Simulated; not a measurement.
Results of r²SCAN+rVV10 (plane waves, PAW) for WO3 (P2₁/c, No. 14, 32 atoms in the cell; start mp-619461).

Run with plane-wave cutoff 560 eV, 6×6×6 k mesh, Fermi–Dirac smearing 0.01 eV, no spin polarisation, scalar-relativistic PAW data made under PBE.

Cell (relaxed at this level):

```
WO3
1.0
    7.47177     0.00000    -0.10043
    0.00000     7.28614     0.00000
   -0.12482     0.00000     7.70126
W O
8 24
Cartesian
  3.52177   1.81899   1.62507
  3.82518   5.46714   5.97576
  3.88759   5.46206   2.12513
  3.45936   1.82407   5.47571
  7.27721   1.76402   2.08673
  0.06974   5.52212   5.51410
  0.13215   5.40709   1.66347
  7.21480   1.87905   5.93737
 -0.06651   1.50082   0.05048
  7.41346   5.78531   7.55035
  7.47587   5.14389   3.69972
 -0.12892   2.14224   3.90111
  3.59565   1.51623   3.75137
  3.75130   5.76990   3.84946
  3.81371   5.15930  -0.00117
  3.53324   2.12684   7.60201
  0.28948   7.28078   2.25377
  7.05747   0.00536   5.34707
  7.11988   3.63771   1.49644
  0.22707   3.64843   6.10440
  4.02884   3.62422   2.18269
  3.31811   3.66192   5.41814
  3.38052   7.26729   1.56751
  3.96643   0.01885   6.03333
  1.89816   5.14761   1.87455
  5.44879   2.13852   5.72629
  5.51120   1.50454   1.87566
  1.83575   5.78159   5.72518
  5.63708   5.80058   1.87200
  1.70987   1.48555   5.72884
  1.77228   2.15751   1.87820
  5.57467   5.12862   5.72263
```

**Question.** Predict the band gap.

**Answer.** 
- band gap: 2.11 eV (on the SCF k mesh)

Note: the relaxation could not lower the start's symmetry, so the cell can be a saddle point above a distorted one.

Spin–orbit coupling is not included.

Computed values are for the static lattice.

Cost on a shared machine: very roughly 90 core-minutes.

A start named mp-… is a Materials Project structure, which need not be a measured phase.

The program is a first-principles code.
